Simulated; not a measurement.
Structures of equal composition on the (111)B surface of zinc-blende InP (P plane on top): 2x2 Mg adatom at H3; 2x2 Mg adatom at T4. The slabs share one bottom face, and each structure is named by its start. These are constructed structures in small cells; real faces may alloy, dewet or reconstruct in larger ones, and not all known structures of the face are among them. Slabs of about 14 Å, Fermi-Dirac smearing of 0.025 eV. Bottom of the slabs: H caps on 3 of 4 sites. Relaxed from the named starts with such symmetry as they have, on meshes of like density; energies extrapolated to zero smearing; spin only where a row says so; no spin-orbit coupling, no U. Brackets mark spin-polarised runs, whose order is one that fits the cell. Where a second, spin-polarised start was run, the lower counts.

These are PBE (plane waves to 420 eV, PAW) values and carry that method's errors.

Task: Order them by energy per 1x1 cell (lowest first) at the level PBE.

Result: 2x2 Mg adatom at H3 (0.000 eV [spin, 1.0 μB a 2x2 cell], a narrow gap of 0.21 eV by band count), 2x2 Mg adatom at T4 (0.102 eV [spin, 1.0 μB a 2x2 cell], a narrow gap of 0.06 eV by band count)
